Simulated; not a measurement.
A 73-atom cell of As interstitial in TaAs (I4_1md), charge 0, off equilibrium (a step of a relaxation). Level of theory: PBE, PAW (plane waves to 420 eV). 4×4×3 shifted k-points, no spin polarisation. The relaxation began from host sites. No random moves were made, so the site's symmetry is held. Other starts of this defect can end lower.

```
73
Lattice="10.389 0.000 0.000 0.000 10.389 0.000 0.000 0.000 11.734" Properties=species:S:1:pos:R:3 pbc="T T T"
Ta     0.000     0.000     5.872
Ta     0.000     1.770     8.731
Ta     1.740     0.000     2.950
Ta     1.796     1.756     0.038
As     0.000    -0.037     1.153
As     0.000     1.728     3.899
As     1.899    -0.034     9.673
As     1.738     1.732     6.824
Ta     0.000     3.469     5.867
Ta     0.000     5.195     8.801
Ta     1.733     3.462     2.933
Ta     1.731     5.193     0.004
As     0.000     3.475     0.974
As     0.000     5.194     3.901
As     1.737     3.473     9.764
As     1.729     5.194     6.833
Ta     0.000     6.927     5.871
Ta     0.000     8.650     8.800
Ta     1.732     6.926     2.936
Ta     1.744     8.651     0.005
As     0.000     6.923     0.966
As     0.000     8.661     3.898
As     1.732     6.923     9.767
As     1.732     8.656     6.831
Ta     3.461    -0.001     5.871
Ta     3.470     1.742     8.798
Ta     5.194     0.001     2.936
Ta     5.194     1.732     0.001
As     3.468    -0.003     0.971
As     3.463     1.732     3.901
As     5.194     0.000     9.768
As     5.194     1.732     6.831
Ta     3.463     3.463     5.870
Ta     3.462     5.195     8.803
Ta     5.194     3.464     2.936
Ta     5.194     5.197     0.003
As     3.474     3.474     0.973
As     3.464     5.194     3.900
As     5.194     3.463     9.767
As     5.194     5.194     6.834
Ta     3.464     6.926     5.870
Ta     3.474     8.643     8.796
Ta     5.194     6.928     2.936
Ta     5.194     8.658    -0.001
As     3.462     6.925     0.968
As     3.464     8.657     3.901
As     5.194     6.925     9.767
As     5.194     8.657     6.832
Ta     6.928    -0.001     5.871
Ta     6.919     1.742     8.798
Ta     8.649     0.000     2.950
Ta     8.593     1.756     0.038
As     6.920    -0.003     0.971
As     6.926     1.732     3.901
As     8.490    -0.034     9.673
As     8.651     1.732     6.824
Ta     6.926     3.463     5.870
Ta     6.927     5.195     8.803
Ta     8.656     3.462     2.933
Ta     8.658     5.193     0.004
As     6.914     3.474     0.973
As     6.925     5.194     3.900
As     8.652     3.473     9.764
As     8.660     5.194     6.833
Ta     6.925     6.926     5.870
Ta     6.915     8.643     8.796
Ta     8.657     6.926     2.936
Ta     8.645     8.651     0.005
As     6.926     6.925     0.968
As     6.925     8.657     3.901
As     8.656     6.923     9.767
As     8.657     8.656     6.831
As     0.000     0.492    10.730
```

Q: Which atoms (counted from 1) feel the largest forces, and how much energy is released by the end of this relaxation?

A: 
| atom | Fx | Fy | Fz | size (eV/Å) |
|---|---|---|---|---|
| As7 | 2.93 | -0.53 | -1.54 | 3.35 |
| As55 | -2.93 | -0.53 | -1.54 | 3.35 |
| As5 | 0.00 | -0.86 | 2.90 | 3.03 |
| Ta2 | 0.00 | 0.71 | -1.33 | 1.51 |
| Ta52 | -1.20 | 0.29 | 0.71 | 1.43 |
| Ta4 | 1.20 | 0.29 | 0.71 | 1.43 |
Relaxation lowers the energy by 2.05 eV.
